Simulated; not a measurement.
Base system: GaSb in the zinc blende structure (space group F-43m, No. 216; a = 6.2141 Å).

Structures relaxed with PBE, no spin-orbit coupling, earlier PAW set.

Base:

Simulated powder pattern, Cu Kα1, λ = 1.54056 Å (kinematic, ideal powder, no thermal factors, no anomalous dispersion; the 10 strongest lines at most, above 2 %, up to 2θ = 90°):

| 2θ (°) | I/Imax (%) | hkl |
|---|---|---|
| 24.80 | 100 | (111) |
| 28.71 | 5.8 | (200) |
| 41.05 | 74 | (220) |
| 48.55 | 48 | (311) |
| 59.45 | 12 | (400) |
| 65.41 | 19 | (331) |
| 67.33 | 2.1 | (420) |
| 74.78 | 24 | (422) |
| 80.20 | 14 | (333) |
| 89.05 | 7.8 | (440) |

One thing is altered: Co takes the place of Sb on all its sites, then cell and atoms are relaxed.

After the change:

Simulated powder pattern, Cu Kα1, λ = 1.54056 Å (kinematic, ideal powder, no thermal factors, no anomalous dispersion; the 10 strongest lines at most, above 2 %, up to 2θ = 90°):

```csv
2θ (°),I/Imax (%),hkl
28.99,100,(111)
48.25,70,(220)
57.27,41,(311)
70.62,10,(400)
78.08,16,(331)
```

The indices refer to each structure's own conventional cell; one index is shown for lines that coincide.

No phonon test of stability was made. As relaxed here, GaCo is a hypothetical phase, not in the database extracts checked. Seeded moments were not kept for Sb → Co. The final runs are not spin-polarised.
